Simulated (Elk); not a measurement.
The end of an Elk log for CdAu (Pmma, 4 atoms in the cell) (DFT, PBEsol, all-electron FP-LAPW, Elk's shipped species files, LAPW+lo basis):

```
│ Self-consistent loop started │
│ Loop number : 1 │
 total energy                :     -805571.442074
│ Loop number : 2 │
 total energy                :     -40867.0383238
RMS change in Kohn-Sham potential (target) :    29.99319979     (  0.1000000000E-05)
Absolute change in total energy (target)   :    764704.4038     (  0.1000000000E-03)
│ Loop number : 3 │
 total energy                :     -38433.1646795
RMS change in Kohn-Sham potential (target) :    34.18596427     (  0.1000000000E-05)
Absolute change in total energy (target)   :    193609.9746     (  0.1000000000E-03)
│ Loop number : 4 │
   [... lines left out ...]
Absolute change in total energy (target)   :    43689.49718     (  0.1000000000E-03)
│ Loop number : 60 │
 total energy                :     -39147.9158437
RMS change in Kohn-Sham potential (target) :    31.30641460     (  0.1000000000E-05)
Absolute change in total energy (target)   :    5128.325707     (  0.1000000000E-03)
│ Loop number : 61 │
 total energy                :     -2448456.49816
RMS change in Kohn-Sham potential (target) :    7477.797806     (  0.1000000000E-05)
Absolute change in total energy (target)   :    2408026.501     (  0.1000000000E-03)
│ Loop number : 62 │
```

Main settings of its input:

- xctype = 22
- rgkmax = 11.31
- stype = 0
- swidth = 0.00367493 Ha
- ngridk = 3 5 3
- gmaxvr = 16 1/bohr
- nxoapwlo = 1
- rmtscf = 0.95

In loop 62 the run stops with "diagonalisation failed": the overlap matrix is not positive definite. What can be behind this stop?

The likely cause, not tested here, is a basis that is nearly linearly dependent: rgkmax = 11.31 is very high for LAPW with local orbitals. The loop never settled either: its total energy jumps by thousands of hartree and more between steps, so none of these energies means anything. A lower rgkmax is the first thing to try.

The starting cell comes from a database of published, mostly measured structures (it also holds non-ambient and calculated ones), without a prior relaxation at this level. Values depend on the basis (sphere radii, cutoffs, local orbitals), which need not be converged. The integrated charge also misses the electron count noticeably, one more sign that the run had broken down before it stopped.
